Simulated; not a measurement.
# Defect calculation: Zr on the Hf site (Zr_Hf) in metastable polar orthorhombic HfO2

These are PBE, PAW (plane waves to 420 eV) values and carry that method's errors. Set-up: 96-site cell; 2×2×2 shifted k-points; start: the Hf site; no spin–orbit coupling; flagged in the runs: a host whose relaxation on this sampling wasn't shown to rest.

Neighbours after relaxation, in Å: of the Zr atom: O 2.04, O 2.14, O 2.15, O 2.16, O 2.17, O 2.28, O 2.29.

Formation energies E_f are those of the neutral cell. Chemical conditions: O-rich (Δμ(Hf) = -10.30 eV, Δμ(Zr) = -10.26 eV, bounded by monoclinic ZrO2; only phases computed here count, gases as isolated molecules at 0 K). Reference phases: Hf: hcp Hf, Zr: hcp Zr.

```json
[
 {"charge": "0", "moment (μB)": "not spin-polarised", "point group": "C1", "largest move off a lattice site (Å)": "0.01", "E_f, O-rich (eV)": "0.08"}
]
```

Point groups are those of the whole cell at tolerances of 0.03 and 0.1 Å ("near" where only the looser one holds); none is given for unsettled states.

No usable result was obtained for charge +1, −1.

Flagged in the runs: a host whose relaxation on this sampling wasn't shown to rest.

All states together cost roughly 5 core-hours.
